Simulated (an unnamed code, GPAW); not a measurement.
An unnamed-code input for a self-consistent single point of Cu₂WSe₄ (P1, 7 atoms in the cell) (DFT, PBEsol, plane waves, PAW files made with PBE):

Unnamed-code input:
```yaml
# Cu2WSe4
crystal:
  lattice:
    - [-2.72473200, 2.72473200, 5.49519000]
    - [2.72473200, -2.72473200, 5.49519000]
    - [2.72473200, 2.72473200, -5.49519000]
  atoms:
    - { symbol: Cu, position: [-0.00264500, 0.50604100, 0.50425600] }
    - { symbol: Cu, position: [0.51002500, 0.00346100, 0.51251400] }
    - { symbol: W, position: [-0.00159900, -0.00375500, -0.00774700] }
    - { symbol: Se, position: [0.87886800, 0.36083800, -0.01105200] }
    - { symbol: Se, position: [0.64259400, 0.62864400, 0.52086500] }
    - { symbol: Se, position: [0.36543800, 0.88542100, 0.00453100] }
    - { symbol: Se, position: [0.10731900, 0.11935000, 0.47663500] }
kpoints:
  mp_grid: { grid: [3, 3, 3] }
hamiltonian:
  xc: pbesol
  pseudopotentials: { paw: { folder: ./paw }, kind: paw }
scf:
  occupations: { method: fixed }
output:
  forces: true
  eigenvalues: true
  stress: true
```

Translate this input to GPAW.

One input that does it (others would too):

```python
from ase import Atoms
from ase.units import GPa
from gpaw import GPAW

atoms = Atoms(['Cu', 'Cu', 'W', 'Se', 'Se', 'Se', 'Se'],
              cell=[[-2.724732, 2.724732, 5.495190],
                    [2.724732, -2.724732, 5.495190],
                    [2.724732, 2.724732, -5.495190]],
              scaled_positions=[[-0.002645, 0.506041, 0.504256],
                                [0.510025, 0.003461, 0.512514],
                                [-0.001599, -0.003755, -0.007747],
                                [0.878868, 0.360838, -0.011052],
                                [0.642594, 0.628644, 0.520865],
                                [0.365438, 0.885421, 0.004531],
                                [0.107319, 0.119350, 0.476635]],
              pbc=True)

calc = GPAW(mode={'name': 'pw', 'ecut': 800},
            xc='PBEsol',
            kpts=(3, 3, 3),
            occupations={'name': 'fixed-uniform'},
            nbands=-4,
            convergence={'density': 1e-05, 'bands': -2},
            symmetry={'symmorphic': False, 'tolerance': 0.0005},
            maxiter=120)

atoms.calc = calc

energy = atoms.get_potential_energy()
print('Energy (eV):', round(energy, 6))
forces = atoms.get_forces()
print('Forces (eV/Ang):')
print(forces.round(5))
stress = atoms.get_stress()
print('Stress (GPa, Voigt):', (stress / GPa).round(4))
```

Basis, cutoffs, solver keys and any potentials are the target program's own. This input uses DFT PBEsol, plane waves, GPAW PAW datasets PBEsol (made by gpaw-setup).

The starting cell comes from a database of computed structures (which also holds hypothetical and non-ambient phases and stackings), without a prior relaxation at this level. Its lattice was rescaled by a random factor within 2.5 % of one. For this run, on top of that: atoms moved at random.
